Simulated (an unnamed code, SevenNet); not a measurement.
MoGe2 (I4/mmm, No. 139, 3 atoms in the primitive cell; a and c are those of the conventional body-centred cell, which holds 6; start mp-10201): properties by level of theory

| level (code) | lattice parameter a (Å) | c axis length (Å) |
|---|---|---|
| SevenNet-l3i5 | 3.342 | 8.285 |
| LDA (unnamed code) | 3.276 | 8.130 |
| PBE (unnamed code) | 3.336 | 8.289 |
| r²SCAN (unnamed code) | 3.319 | 8.192 |

Caveats: the relaxation could not lower the start's symmetry, so the cell can be a saddle point above a distorted one (SevenNet-l3i5, LDA, PBE, r²SCAN). The unnamed code's density-functional and Hartree–Fock values are scalar-relativistic unless marked +SOC, with PAW data made under PBE.

The computed numbers hold no vibrational or temperature effects.

A start named mp-… is a Materials Project structure, which need not be a measured phase.

The unnamed code is an electronic-structure program.
